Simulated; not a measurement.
Free surfaces of bcc Na compared: ab-initio MD of thin slabs with both faces free, started from the bulk cut in vacuum, in-plane cell fixed at 1.022 times the relaxed lattice, 4.8 to 8.4 ps sampled. Computed with PBE (plane waves, PAW). No spin polarisation or spin-orbit coupling; a denser in-plane k-mesh moved forces by up to 0.02 eV/Å rms, against rms forces of about 0.12 eV/Å, so small differences between the faces aren't resolved. No plane showed diffusion. Mean-square motions measure the thermal (phonon) amplitude about each atom's mean position. The cells admit only reconstructions that fit them. Bonds are counted up to Na-Na 4.6 Å.

```json
[
 {"face": "(100), 6 planes, 24 atoms", "T (K)": "310", "mean-square normal motion, outer planes (Å²)": "0.11", "the same, middle plane (Å²)": "0.10", "change of the outer plane spacing from the bulk cut (%)": "0", "spread of site heights in the outer planes (Å)": "0.02", "coordination in the outer planes": "7.4"},
 {"face": "(110), 4 planes, 32 atoms", "T (K)": "287", "mean-square normal motion, outer planes (Å²)": "[?]", "the same, middle plane (Å²)": "[?]", "change of the outer plane spacing from the bulk cut (%)": "[?]", "spread of site heights in the outer planes (Å)": "[?]", "coordination in the outer planes": "[?]"}
]
```

**Question.** Complete the blanks.

**Answer.** 
- (110), 4 planes, 32 atoms, mean-square normal motion, outer planes (Å²): 0.17
- (110), 4 planes, 32 atoms, the same, middle plane (Å²): 0.14
- (110), 4 planes, 32 atoms, change of the outer plane spacing from the bulk cut (%): 3
- (110), 4 planes, 32 atoms, spread of site heights in the outer planes (Å): 0.16
- (110), 4 planes, 32 atoms, coordination in the outer planes: 8.6

The inner planes of the (110) film are as uneven in height (about 0.18 Å) as the outer ones: over this short run the whole thin film is rippled, which is no sign of a surface reconstruction. The two films also differ in thickness and cell, and the k-mesh is coarse (2×2 in the plane), so the larger normal motion and the 3% wider outer spacing here don't show that (110) is the softer or more expanded face of Na.
